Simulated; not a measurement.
A structure of Mg(S,Se) alloy cell Mg8S7Se (wurtzite start) off equilibrium:

```
CELL_PARAMETERS angstrom
      8.13644     0.00000     0.00000
      0.00000     7.04657     0.00008
      0.00000     0.00008     6.56746
ATOMIC_POSITIONS crystal
  Mg 0.00000 0.33328 0.97804
  Mg 0.50000 0.33440 0.99916
  Mg 0.25135 0.83286 0.99903
  Mg 0.74865 0.83286 0.99903
  Mg 0.26280 0.15849 0.50507
  Mg 0.73720 0.15849 0.50507
  Mg 0.50000 0.66544 0.49956
  Mg 0.00000 0.68431 0.50469
  Se 0.00000 0.33325 0.37785
  S  0.50000 0.33459 0.37590
  S  0.25265 0.83268 0.37608
  S  0.74736 0.83268 0.37608
  S  0.25248 0.16523 0.87850
  S  0.74752 0.16523 0.87850
  S  0.50000 0.66609 0.87674
  S  0.00000 0.67012 0.87870
```

All values below come from PBE (plane waves to 420 eV, PAW). No spin–orbit coupling. Its k-point mesh 3×4×4, Fermi–Dirac width 0.01 eV.

Q: What forces act on the atoms (eV/Å, in the order given), and what is the pressure?

A: 
```
atom      Fx      Fy      Fz
----  ------  ------  ------
Mg1    0.000   0.002   0.186
Mg2    0.000  -0.022   0.024
Mg3   -0.027   0.008   0.018
Mg4    0.027   0.008   0.018
Mg5   -0.233   0.162  -0.142
Mg6    0.233   0.162  -0.142
Mg7    0.000  -0.064  -0.030
Mg8    0.000  -0.249  -0.113
Se9    0.000   0.006   0.020
S10    0.000   0.015   0.026
S11    0.091  -0.015   0.033
S12   -0.091  -0.015   0.033
S13    0.085  -0.058   0.014
S14   -0.085  -0.058   0.014
S15    0.000   0.010   0.024
S16    0.000   0.107   0.017
```

Pressure: 0.05 GPa.
